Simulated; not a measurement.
Defect migration in spinel MgAl2O4: O vacancy, neutral cell. Computed with PBE, PAW (plane waves to 420 eV).

Cell of 56 host sites held at the relaxed PBE lattice; the Γ point alone; Fermi-Dirac width 0.01 eV, spin-restricted; finite-size errors left in. Static, classical nuclei. The charge state is imposed; whether it is stable for some Fermi level was not computed. Forms of the defect that were not tried may lie lower.

Barriers: single points on a 2×2×2 k-point mesh shifted by half a step at the bands' geometries (they differ from the bands' own by up to 0.61 eV, and are uncertain by about as much).

The step: a nearby O atom hops onto the vacant site; the atom moves 2.91 Å along (0.25, 0.25, -0.03) of the unit cell; the moving atom starts with neighbours 2 Al at 1.93, Al at 1.95; Mg at 1.96 Å and ends with 2 Al at 1.93, Al at 1.95; Mg at 1.96 Å.

Estimate the migration barrier of this step that PBE, PAW returns for this input.

3.22 eV, the same both ways. At the saddle the moving atom has neighbours Al at 1.76; 2 Mg at 2.02 Å. The check of the saddle point's order was inconclusive, and it lies on a symmetry element of the cell, where a band can be held.
